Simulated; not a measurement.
**Zn(S,Se): Zn₂SSe**

A 64-atom cell of Zn(S,Se) started in the zinc blende structure, site fractions S 0.500, Se 0.500, short-range order -0.02 among the nearest mixed sites of the first mixed sublattice (0 is random, a negative value favours unlike neighbours), space group P1 at the end.

The mixing enthalpy is taken against the end members in the zinc blende type, relaxed in the same cell and mesh.

Calculation: PBE (plane waves to 420 eV, PAW). Scalar-relativistic, without spin–orbit coupling; PBE gaps are too small against experiment. Its k-point mesh 2×2×2 shifted by 0.5, 0.5, 0.5, Fermi–Dirac width 0.01 eV.

```
Quantity                                                                                                Value
----------------------------------------------------------  -------------------------------------------------
volume per atom                                                                                      21.81 Å³
S–Zn bonds (within 1.22 times the sum of covalent radii)         2.376 Å on average, from 2.352 to 2.400 (64)
Se–Zn bonds (within 1.22 times the sum of covalent radii)        2.465 Å on average, from 2.436 to 2.486 (64)
mixing enthalpy per site of the mixed sublattice                                                       18 meV
departure of the mean lattice parameter from Vegard's line  under 0.15 %, inside the noise of the relaxations
PBE gap over the mesh and listed points off it                                                        1.47 eV
gap bowing from this cell (PBE)                                                                        0.4 eV
```

```xyz
64
Lattice="11.1762 -0.0002 0.0002 -0.0002 11.1748 -0.0001 0.0002 -0.0001 11.1745" Properties=species:S:1:pos:R:3 pbc="T T T"
Zn     5.5465    -0.0768     0.0618
Zn     8.3868     2.7789    -0.0917
Zn     8.4284    -0.0581     2.8262
Zn    -0.0325    -0.0565    -0.0509
Zn     2.8256     2.8521     0.0540
Zn     5.5320     5.5687    -0.0484
Zn     8.4747     8.3811     0.0002
Zn     2.8300    -0.0690     2.7394
Zn     5.5347     2.8457     2.7227
Zn     8.3818     5.6029     2.7858
Zn     5.5807    -0.1044     5.6019
Zn     8.4279     2.7422     5.5343
Zn     8.4786    -0.0209     8.3856
Zn     0.0145     5.7041     0.0089
Zn     2.7846     8.3747    -0.0006
Zn     0.0052     2.7882     2.8885
Zn     2.7842     5.6183     2.7798
Zn     5.5412     8.4195     2.8413
Zn    -0.0855    -0.0260     5.5824
Zn     2.7393     2.8352     5.5453
Zn     5.5398     5.6608     5.5287
Zn     8.3867     8.4769     5.6009
Zn     2.7803    -0.1145     8.3814
Zn     5.6415     2.8398     8.4168
Zn     8.3884     5.6123     8.4785
Zn     0.0218     8.3823     2.6808
Zn     0.1109     5.6106     5.6032
Zn     2.8218     8.3306     5.6267
Zn    -0.0330     2.7408     8.4508
Zn     2.7812     5.7051     8.3883
Zn     5.4897     8.3743     8.4034
Zn     0.0064     8.3786     8.3675
Se     7.0024     1.3773     1.3972
Se     9.8018     4.1884     1.3776
S      9.7834     1.3587     4.1830
Se     1.3790     1.3788     1.3930
S      4.1712     4.2500     1.3941
Se     6.9541     7.0089     1.3780
S      9.7971     9.7763     1.3807
Se     4.1912     1.3781     4.1791
Se     6.9686     4.1916     4.1806
Se     9.8124     7.0189     4.1946
Se     7.0078     1.3621     6.9866
Se     9.7952     4.1995     6.9978
S      9.7830     1.3580     9.7855
S      1.4284     7.0049     1.3810
S      4.1728     9.7193     1.3951
S      1.4106     4.2291     4.1706
S      4.1546     7.0075     4.1700
S      6.9845     9.7722     4.1876
Se     1.3756     1.3625     6.9862
Se     4.1738     4.2339     6.9884
Se     6.9768     7.0139     7.0006
S      9.7994     9.7669     7.0017
Se     4.1851     1.3766     9.7890
S      6.9866     4.2139     9.7973
S      9.8128     7.0189     9.7758
Se     1.3956     9.7451     4.1922
S      1.4075     7.0218     6.9998
S      4.1710     9.7294     6.9860
Se     1.3964     4.2357     9.7897
S      4.1583     7.0042     9.7985
Se     6.9979     9.7573     9.7770
S      1.3823     9.7286     9.7797
```
